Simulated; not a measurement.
**Response to strain in Ru**

The parent structure is Ru in the hcp (Mg type) structure (space group P6_3/mmc, No. 194; relaxed with 0.1 eV smearing).

```
CELL_PARAMETERS angstrom
      2.67558     0.00000     0.00000
     -1.33779     2.31712     0.00000
      0.00000     0.00000     4.22371
ATOMIC_POSITIONS crystal
  Ru 0.66667 0.33333 0.75000
  Ru 0.33333 0.66667 0.25000
```

Cartesian axes are those of the cell as printed.

Strains are applied to the cell and any free atomic positions relax.

Method: plane-wave PAW DFT at the LDA level (unnamed code 420 eV), no SOC.

Candidates:
(a) tensor shear ε_xz = +0.29 %
(b) tensor shear ε_xz = +0.57 %
(c) tensor shear ε_xz = +1.71 %
(d) tensor shear ε_xz = +1.43 %
(e) tensor shear ε_xz = +1.14 %

Notes on the quantities. energy relative to the base: free energy F.

Question: Order them by energy relative to the base, lowest first.

Answer: (a) tensor shear ε_xz = +0.29 % (+0.3 meV/atom), (b) tensor shear ε_xz = +0.57 % (+1.1 meV/atom), (e) tensor shear ε_xz = +1.14 % (+4.5 meV/atom), (d) tensor shear ε_xz = +1.43 % (+7.1 meV/atom), (c) tensor shear ε_xz = +1.71 % (+10 meV/atom)

Stability against distortions was not tested. The final runs are not spin-polarised.
